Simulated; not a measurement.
The parent structure is GaN in the zinc blende structure (space group F-43m, No. 216; a = 4.549 Å). Axes: x, y, z lie along the cube axes.

It is then changed as follows: uniaxial strain ε_xx = +1.91 %, all other strain components held at zero; the atoms relax in the strained cell.

Levels (PAW): PBE (420 eV, spin-orbit coupling left out); r2SCAN (500 eV, no SOC); HSE06 (420 eV, without spin-orbit coupling); PBE+SOC (420 eV, with spin-orbit coupling).

One geometry, relaxed with PBE, under each level:

The valence-band top lists the three highest levels at Γ (Kramers pairs under SOC), from the VBM.

```tsv
level	band gap	lowest conduction level above the VBM at special points	valence-band top at Γ	electron mass	pressure
PBE	1.39 eV	Γ 1.39 eV; X 3.28 eV; M 3.39 eV; N 4.28 eV	0.00, 0.00, -0.09 eV	0.13 mₑ (at Γ)	-3.14 GPa
r2SCAN	1.78 eV	Γ 1.78 eV; X 3.68 eV; M 3.80 eV; N 4.81 eV	–	0.15 mₑ (at Γ)	-9.23 GPa
HSE06	2.58 eV	Γ 2.58 eV; X 4.34 eV; M 4.46 eV	–	–	–
PBE+SOC	1.39 eV	Γ 1.39 eV; X 3.27 eV; M 3.38 eV; N 4.28 eV	0.00, -0.01, -0.09 eV	0.13 mₑ (at Γ)	-3.15 GPa
```

Single points use the geometry relaxed with PBE. Their cutoffs differ, which shifts pressures a little. The spin-orbit shifts are approximate. Effective masses come from finite differences of ±0.01 Å⁻¹. Stability against distortions was not tested. This is not the structure that GaN has at room temperature and ambient pressure. Labels are those of the standard path for the cell's own space group.
